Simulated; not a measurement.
CO on the (0001) surface of corundum (every outer O closed by H; a constructed slab, bottom: 3 O), one in a cell of 20 Å², energies for each. Energies are against CO(g), without zero-point or thermal terms; each row is named by its start (#2, #3: further inequivalent places of a kind).

Host crystal: corundum, with a band gap (PBE, scalar-relativistic without spin-orbit coupling).

These are PBE with D3(BJ) dispersion (plane waves to 420 eV, PAW) values and carry that method's errors.

Slab: 26 atoms, 8.3 Å thick at the start with caps and adatoms under the adsorbate (thin: gaps and levels are the slab's own); k 5x5x1, smearing 0.01 eV, dipole-corrected; 11 atoms held, the rest relaxed; each run with such symmetry as its start has; no spin, no spin-orbit, no U.

A negative adsorption energy means that the adsorbate is more stable on the surface than in its reference. Starts that drift may end in the same place. Heights count from the host atoms within 0.3 Å of the top one.

```tsv
starting site	E_ads (eV)	height (Å)	nearest host atom (Å)	bonded to	change of the vacuum step (eV)	lateral drift (Å)
top H	-0.26	1.77	H 2.30	none within bonding distance	0.17	1.5
top H #2	-0.26	1.77	H 2.30	none within bonding distance	0.17	2.0
top H #3	-0.26	1.77	H 2.29	none within bonding distance	0.16	1.9
```
